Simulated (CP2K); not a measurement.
## Refining one setting for LaAs2Ir2 (P4/nmm, 10 atoms in the cell)

```xyz
10
Lattice="4.3377 0.0000 0.0000 0.0000 4.3377 0.0000 0.0000 0.0000 10.0635" Properties=species:S:1:pos:R:3 pbc="T T T"
La     0.0000     2.1688     2.4861
La     2.1688     0.0000     7.5774
As     0.0000     0.0000     0.0000
As     2.1688     2.1688     0.0000
As     0.0000     2.1688     6.4298
As     2.1688     0.0000     3.6337
Ir     0.0000     0.0000     5.0318
Ir     2.1688     2.1688     5.0318
Ir     0.0000     2.1688     8.8935
Ir     2.1688     0.0000     1.1700
```

Method: PBEsol, GPW, DZVP-MOLOPT-SR-GTH basis, GTH-PBE potentials (GTH_POTENTIALS) (CP2K).

The starting cell comes from a database of computed structures (which also holds hypothetical and non-ambient phases and stackings), without a prior relaxation at this level. Its lattice was rescaled by a random factor within 2.5 % of one. Spin polarisation is off. Values carry the incompleteness of an atom-centred basis. The potentials were made for another functional than the one used. Without a gap even the 4 4 2 mesh of run 5 is coarse (it stands for a supercell whose shortest vector is 17 Å), and those of runs 1 to 4 are coarser.

Held fixed: CUTOFF = 500 Ry; REL_CUTOFF = 50 Ry; SMEAR/METHOD = METHFESSEL_PAXTON; SIGMA = 0.136 eV; XC_FUNCTIONAL = PBE:PBESOL; La/BASIS_SET = DZVP-MOLOPT-SR-GTH-q11; La/POTENTIAL = GTH-PBE-q11; As/BASIS_SET = DZVP-MOLOPT-SR-GTH-q5; As/POTENTIAL = GTH-PBE-q5; Ir/BASIS_SET = DZVP-MOLOPT-SR-GTH-q17; Ir/POTENTIAL = GTH-PBE-q17; METHOD = GPW; EPS_DEFAULT = 1e-11; NGRIDS = 5; SCF_GUESS = ATOMIC; EPS_SCF = 1e-06; MAX_SCF = 100; ADDED_MOS = 18.

The k-point mesh was refined from run 1 to run 8; energies are per atom, relative to the last run.

| run | ΔF (meV/atom) | pressure (GPa) | largest force (eV/Å) | k-points | iterations |
|---|---|---|---|---|---|
| 1 | 1250.1 | 6.16 | 5.088 | 1 | 23 |
| 2 | -86.8 | -3.39 | 0.593 | 4 | 17 |
| 3 | -14.5 | -2.60 | 0.432 | 5 | 15 |
| 4 | -23.4 | -2.56 | 0.361 | 10 | 15 |
| 5 | -11.2 | -2.36 | 0.241 | 20 | 15 |
| 6 | 1.78 | -2.51 | 0.147 | 38 | 15 |
| 7 | 2.7 | -2.59 | 0.177 | 56 | 15 |
| 8 | 0.00 | -2.60 | 0.115 | 74 | 15 |

In the order of the runs, KPOINTS/SCHEME was default (Γ only), MONKHORST-PACK 2 2 1, MONKHORST-PACK 3 3 1, MONKHORST-PACK 3 3 2, MONKHORST-PACK 4 4 2, MONKHORST-PACK 5 5 3, MONKHORST-PACK 6 6 3, MONKHORST-PACK 7 7 3 (with GAMMA_CENTERED moved along).
